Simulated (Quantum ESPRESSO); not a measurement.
**One base run on AgAu (P1, 2 atoms in the cell) and variants with one or two settings moved**

```yaml
crystal:
  lattice:
    - [2.93517, 0.00000, 0.00000]
    - [-1.46758, 2.54193, 0.00000]
    - [0.00000, 0.00000, 4.69691]
  atoms:
    - { symbol: Ag, position: [0.98906, 0.01561, 0.50118] }
    - { symbol: Au, position: [0.67761, 0.31772, 0.99882] }
```

Base run A: PBEsol, PSlibrary PAW (PBE) pseudopotentials in Quantum ESPRESSO, self-consistent single point.

Its settings: ecutwfc = 50 Ry; ecutrho = 450 Ry; occupations = smearing; smearing = marzari-vanderbilt; degauss = 0.0073499 Ry; input_dft = pbesol; potentials = {Ag: Ag.pbe-n-kjpaw_psl.1.0.0.UPF, Au: Au.pbe-n-kjpaw_psl.1.0.0.UPF}; K_POINTS = automatic 9 9 5 0 0 0; conv_thr = 1e-10 Ry; mixing_beta = 0.7.

The starting cell comes from a database of computed structures (which also holds hypothetical and non-ambient phases and stackings), without a prior relaxation at this level. Its atoms were displaced at random from the sites of space group no. 187. In the base run, with a pressure of about -6 GPa the cell is away from its equilibrium volume at this level.

ΔF is the free energy per atom less that of run A. 

Run A gave: pressure (GPa) -5.63; largest force (eV/Å) 0.194; k-points 203.

Runs:
- B: nosym: default → true
- C: degauss: 0.0073499 Ry → 0.0036749 Ry
- D: K_POINTS: automatic 9 9 5 0 0 0 → automatic 5 5 3 0 0 0
- E: nbnd: default → 12
- F: conv_thr: 1e-10 Ry → 7.3e-07 Ry
- G: diago_david_ndim: default → 4
- H: mixing_beta: 0.7 → 0.2; mixing_mode: default → TF
- I: occupations: smearing → tetrahedra_lin; smearing: marzari-vanderbilt → default; degauss: 0.0073499 Ry → default

What does run I change against A?

The free energy goes up by 112 meV/atom, the pressure goes from -5.63 to -5.12 GPa and the largest force hardly changes (0.194 to 0.193 eV/Å). The rise in energy is mostly an artefact of the coarse k-mesh: linear interpolation between k-points misses the curvature of the bands, and this error shrinks on denser meshes.

What does run F change against A?

The free energy stays essentially unchanged (within 1 meV/atom), the pressure goes from -5.63 to -5.48 GPa and the largest force moves little (0.194 to 0.196 eV/Å).

```tsv
run	ΔF (meV/atom)	pressure (GPa)	largest force (eV/Å)	k-points
A	0.00	-5.63	0.194	203
B	0.00	-5.63	0.194	203
C	0.00	-5.63	0.195	203
D	-53.1	-5.97	0.161	38
E	0.00	-5.64	0.194	203
F	0.00	-5.48	0.196	203
G	0.00	-5.64	0.194	203
H	0.00	-5.63	0.194	203
I	111.6	-5.12	0.193	203
```
